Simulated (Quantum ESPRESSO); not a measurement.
## Quantum ESPRESSO run on SrZnIn3 (I4mm, 5 atoms in the cell): self-consistent single point

Computed with LDA (PZ), GBRV 1.5 ultrasoft (LDA) pseudopotentials (plane waves; Quantum ESPRESSO).

This input was run:

```fortran
&control
  calculation = 'scf'
  prefix = 'pwscf'
  outdir = './work'
  pseudo_dir = './'
  verbosity = 'high'
  tprnfor = .true.
  tstress = .true.
/
&system
  ibrav = 0
  nat = 5
  ntyp = 3
  ecutwfc = 50
  ecutrho = 250
  occupations = 'smearing'
  smearing = 'fd'
  degauss = 0.0073499
/
&electrons
  conv_thr = 1.0d-10
/
ATOMIC_SPECIES
Sr    87.6200  sr_lda_v1.uspp.F.UPF
Zn    65.3800  zn_lda_v1.uspp.F.UPF
In   114.8180  in_lda_v1.4.uspp.F.UPF
ATOMIC_POSITIONS bohr
Sr    0.000000000    0.000000000    0.110580813
Zn    0.000000000    0.000000000   14.203619575
In    0.000000000    4.417336861    5.597980137
In    4.417336861    0.000000000    5.597980137
In    0.000000000    0.000000000    9.191162528
K_POINTS automatic
5 5 5  0 0 0
CELL_PARAMETERS angstrom
  -2.337554000     2.337554000     6.121009000
   2.337554000    -2.337554000     6.121009000
   2.337554000     2.337554000    -6.121009000
```

Output, abridged:

```
     Message from routine setup:
     using ibrav=0 with symmetry is DISCOURAGED, use correct ibrav instead
     G-vector sticks info
     --------------------
     sticks:   dense  smooth     PW     G-vecs:    dense   smooth      PW
     Sum        2877    2301    667                60235    43145    6797

     bravais-lattice index     =            0
     lattice parameter (alat)  =      13.1462  a.u.
     unit-cell volume          =     902.8236 (a.u.)^3
     number of atoms/cell      =            5
     number of atomic types    =            3
     number of electrons       =        69.00
     number of Kohn-Sham states=           42
     kinetic-energy cutoff     =      50.0000  Ry
     charge density cutoff     =     250.0000  Ry
     scf convergence threshold =      1.0E-10
     mixing beta               =       0.7000
     number of iterations used =            8  plain     mixing
     Exchange-correlation=  SLA  PZ   NOGX NOGC
                           (   1   1   0   0   0   0   0)

     crystal axes: (cart. coord. in units of alat)
               a(1) = (  -0.336017   0.336017   0.879878 )
               a(2) = (   0.336017  -0.336017   0.879878 )
               a(3) = (   0.336017   0.336017  -0.879878 )

     reciprocal axes: (cart. coord. in units 2 pi/alat)
               b(1) = (  0.000000  1.488020  0.568261 )
               b(2) = (  1.488020  0.000000  0.568261 )
               b(3) = (  1.488020  1.488020  0.000000 )

     ./sr_lda_v1.uspp.F.UPF
     Pseudo is Ultrasoft + core correction, Zval = 10.0
     Using radial grid of  883 points,  6 beta functions with:
     Q(r) pseudized with  6 coefficients,  rinner =    1.400   1.400   1.400
                                                       1.400   1.400

     ./zn_lda_v1.uspp.F.UPF
     Pseudo is Ultrasoft, Zval = 20.0
     Using radial grid of  943 points,  6 beta functions with:
   [... lines left out ...]
         5        In     tau(   5) = (   0.0000000   0.0000000   0.6991511  )

   Crystallographic axes

     site n.     atom                  positions (cryst. coord.)
         1        Sr     tau(   1) = (  0.0047800  0.0047800  0.0000000  )
         2        Zn     tau(   2) = (  0.6139700  0.6139700  0.0000000  )
         3        In     tau(   3) = (  0.7419800  0.2419800  0.5000000  )
         4        In     tau(   4) = (  0.2419800  0.7419800  0.5000000  )
         5        In     tau(   5) = (  0.3973000  0.3973000  0.0000000  )

     number of k points=    18  Fermi-Dirac smearing, width (Ry)=  0.0073
                       cart. coord. in units 2pi/alat
        k(    1) = (   0.0000000   0.0000000   0.0000000), wk =   0.0160000
        k(    2) = (   0.2976041   0.2976041   0.0000000), wk =   0.0640000
        k(    3) = (   0.5952082   0.5952082   0.0000000), wk =   0.0640000
   [... 15 lines left out ...]

     Dense  grid:    60235 G-vectors     FFT dimensions: (  72,  72,  72)

     Smooth grid:    43145 G-vectors     FFT dimensions: (  60,  60,  60)

     Initial potential from superposition of free atoms

     starting charge      64.4729, renormalised to      69.0000

     negative rho (up, down):  6.815E-02 0.000E+00
     Self-consistent Calculation

     iteration #  1     ecut=    50.00 Ry     beta= 0.70
     Davidson diagonalization with overlap

---- Real-time Memory Report at c_bands before calling an iterative solver
           249 MiB given to the printing process from OS
           132 MiB allocation reported by mallinfo(arena+hblkhd)
------------------
     ethr =  1.00E-02,  avg # of iterations =  5.8

     negative rho (up, down):  6.166E-02 0.000E+00

     total energy              =    -840.45281859 Ry
     estimated scf accuracy    <     123.40963707 Ry

     iteration #  2     ecut=    50.00 Ry     beta= 0.70
     Davidson diagonalization with overlap

---- Real-time Memory Report at c_bands before calling an iterative solver
           336 MiB given to the printing process from OS
           151 MiB allocation reported by mallinfo(arena+hblkhd)
------------------
     ethr =  1.00E-02,  avg # of iterations =  9.8

     negative rho (up, down):  5.846E-02 0.000E+00

     total energy              =    -841.67383228 Ry
   [... lines left out ...]
     estimated scf accuracy    <      79.80406018 Ry

   [... 14 blocks of this kind left out ...]

     iteration # 18     ecut=    50.00 Ry     beta= 0.70
     Davidson diagonalization with overlap

---- Real-time Memory Report at c_bands before calling an iterative solver
           349 MiB given to the printing process from OS
           164 MiB allocation reported by mallinfo(arena+hblkhd)
------------------
     ethr =  5.74E-12,  avg # of iterations =  3.6

     negative rho (up, down):  6.529E-02 0.000E+00

     total energy              =    -930.92124813 Ry
     estimated scf accuracy    <          2.5E-09 Ry

     iteration # 19     ecut=    50.00 Ry     beta= 0.70
     Davidson diagonalization with overlap

---- Real-time Memory Report at c_bands before calling an iterative solver
           349 MiB given to the printing process from OS
           164 MiB allocation reported by mallinfo(arena+hblkhd)
------------------
     ethr =  3.56E-12,  avg # of iterations =  2.3

     negative rho (up, down):  6.529E-02 0.000E+00
     End of self-consistent calculation

          k = 0.0000 0.0000 0.0000 (  5391 PWs)   bands (ev):

  -116.2128 -70.8323 -70.8235 -70.8235 -26.5772  -8.6417  -8.5788  -8.5788
    -5.3211  -5.2894  -5.2792  -5.2792  -5.1562  -5.1218  -4.9886  -4.9886
    -4.9590  -4.9089  -4.9058  -4.7888  -4.7726  -4.7726  -4.7567   0.3406
     1.9295   1.9303   1.9719   1.9719   2.0373   4.8417   5.3871   7.6199
     8.0138   8.0138   9.9122  10.6012  10.6012  11.3440  12.1661  12.9935
    13.6175  13.6881

     occupation numbers
     1.0000   1.0000   1.0000   1.0000   1.0000   1.0000   1.0000   1.0000
     1.0000   1.0000   1.0000   1.0000   1.0000   1.0000   1.0000   1.0000
     1.0000   1.0000   1.0000   1.0000   1.0000   1.0000   1.0000   1.0000
     1.0000   1.0000   1.0000   1.0000   1.0000   1.0000   1.0000   1.0000
     1.0000   1.0000   0.0018   0.0000   0.0000   0.0000   0.0000   0.0000
     0.0000   0.0000

          k = 0.2976 0.2976 0.0000 (  5368 PWs)   bands (ev):

  -116.2128 -70.8323 -70.8235 -70.8235 -26.5762  -8.6376  -8.5978  -8.5941
    -5.3007  -5.2557  -5.2362  -5.2047  -5.1245  -5.1005  -5.0537  -4.9804
    -4.9452  -4.9339  -4.9133  -4.8832  -4.8207  -4.7895  -4.7499   0.9018
     1.9187   1.9226   1.9919   2.0127   2.0317   4.8738   5.4886   5.5811
     7.5738   8.4987   8.6961  11.2360  11.4139  12.3677  12.5336  12.6442
    13.4899  13.6441

     occupation numbers
     1.0000   1.0000   1.0000   1.0000   1.0000   1.0000   1.0000   1.0000
     1.0000   1.0000   1.0000   1.0000   1.0000   1.0000   1.0000   1.0000
     1.0000   1.0000   1.0000   1.0000   1.0000   1.0000   1.0000   1.0000
     1.0000   1.0000   1.0000   1.0000   1.0000   1.0000   1.0000   1.0000
     1.0000   0.9996   0.9971   0.0000   0.0000   0.0000   0.0000   0.0000
     0.0000   0.0000

   [... 16 blocks of this kind left out ...]

     the Fermi energy is     9.2818 ev

!    total energy              =    -930.92124813 Ry
     estimated scf accuracy    <          5.7E-11 Ry
     smearing contrib. (-TS)   =      -0.00412299 Ry
     internal energy E=F+TS    =    -930.91712514 Ry

     The total energy is F=E-TS. E is the sum of the following terms:
     one-electron contribution =    -642.61366148 Ry
     hartree contribution      =     360.12641682 Ry
     xc contribution           =    -171.25231866 Ry
     ewald contribution        =    -477.17756181 Ry

     convergence has been achieved in  19 iterations

     negative rho (up, down):  6.529E-02 0.000E+00

     Forces acting on atoms (cartesian axes, Ry/au):

     atom    1 type  1   force =     0.00000000    0.00000000    0.00154562
     atom    2 type  2   force =     0.00000000    0.00000000    0.00257445
     atom    3 type  3   force =     0.00000000    0.00000000   -0.00094019
     atom    4 type  3   force =    -0.00000000    0.00000000   -0.00094019
     atom    5 type  3   force =     0.00000000    0.00000000   -0.00223968

     Total force =     0.003975     Total SCF correction =     0.000034

     negative rho (up, down):  6.529E-02 0.000E+00
          total   stress  (Ry/bohr**3)                   (kbar)     P=      -43.50
  -0.00026055   0.00000000  -0.00000000          -38.33        0.00       -0.00
   0.00000000  -0.00026055  -0.00000000            0.00      -38.33       -0.00
   0.00000000   0.00000000  -0.00036604            0.00        0.00      -53.85

   JOB DONE.
```

The run converged in 19 iterations.

The starting cell comes from a database of computed structures (which also holds hypothetical and non-ambient phases and stackings), without a prior relaxation at this level. Its lattice was rescaled by a random factor within 2.5 % of one. With a pressure of about -4 GPa the cell is away from its equilibrium volume at this level.

Cost on one core of a shared machine: roughly 9 min.
